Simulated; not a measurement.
# Short convergence ladders for a (001) slab of BaIF (cut from a parent of space group no. 129; 6 atoms in the cell)

```
CELL_PARAMETERS angstrom
      4.72763     0.00000     0.00000
      0.00000     4.72763     0.00000
      0.00000     0.00000    19.61769
ATOMIC_POSITIONS crystal
  Ba 0.00000 0.50000 0.43056
  Ba 0.50000 0.00000 0.56944
  I  0.50000 0.00000 0.35682
  I  0.00000 0.50000 0.64318
  F  0.50000 0.50000 0.50000
  F  0.00000 0.00000 0.50000
```

Base method: PBEsol, default PAW files made with PBE (plane waves).

Base settings: basis.ecutwfc = 30.9 Ry; kpoints.mp_grid.grid = 5 5 1; hamiltonian.xc = pbesol; hamiltonian.pseudopotentials = {kind: paw} (the program's default PAW files); scf.occupations.method = fermi_dirac; scf.occupations.width = 0.0015 Ry.

The count of work is k-points × plane waves × bands × iterations; it is no time. 

**The k-point mesh**

Only quantities that move along the ladder and can be compared are tabulated.

```csv
kpoints.mp_grid.grid,free energy less the last step's (meV/atom),largest difference of a force vector from the last step's (eV/Å),count of work / last
2 2 1,22.27,0.067,0.11
3 3 1,2.23,0.009,0.11
4 4 1,0.20,0.001,0.21
5 5 1,0.01,0.000,0.21
6 6 1,0.01,0.000,0.36
7 7 1,0.00,0.000,0.36
8 8 1,0.00,0.000,0.54
10 10 1,0.00,0.000,0.75
11 11 1,0.00,0.000,0.75
13 13 1,0.00,0.000,1.0
```

Coarsest kpoints.mp_grid.grid that holds the free energy within 5 meV/atom of the last step, with all finer ones: 3 3 1, at 0.11 of the last step's count of work; the step before is off by 22 meV/atom.

Coarsest kpoints.mp_grid.grid that holds the forces within 0.005 eV/Å of the last step, with all finer ones: 4 4 1, at 0.21 of the last step's count of work; the step before is off by 0.009 eV/Å.

**The depth of the slab**

The mesh stays at the base's, so the ladder's end is converged at best in this setting alone.

Only quantities that move along the ladder and can be compared are tabulated.

| atoms | gap on the mesh (eV) | count of work / last |
|---|---|---|
| 6 | 4.484 | 0.098 |
| 12 | 4.021 | 0.28 |
| 18 | 3.970 | 0.61 |
| 24 | 3.948 | 1.0 |

Smallest size that holds the gap on the mesh within 0.1 eV of the last step, with all finer ones: 12, at 0.28 of the last step's count of work; the step before is off by 0.54 eV.

On the base run: the starting cell comes from a database of computed structures (which also holds hypothetical and non-ambient phases and stackings), without a prior relaxation at this level. The slab is cut from that crystal, and its faces are unrelaxed. Its lattice was rescaled by up to half a per cent. Spin-orbit coupling is off. Spin polarisation is off, though cut faces can carry moments; a gap of a slab can lie between surface states.

Keys are those of the program.
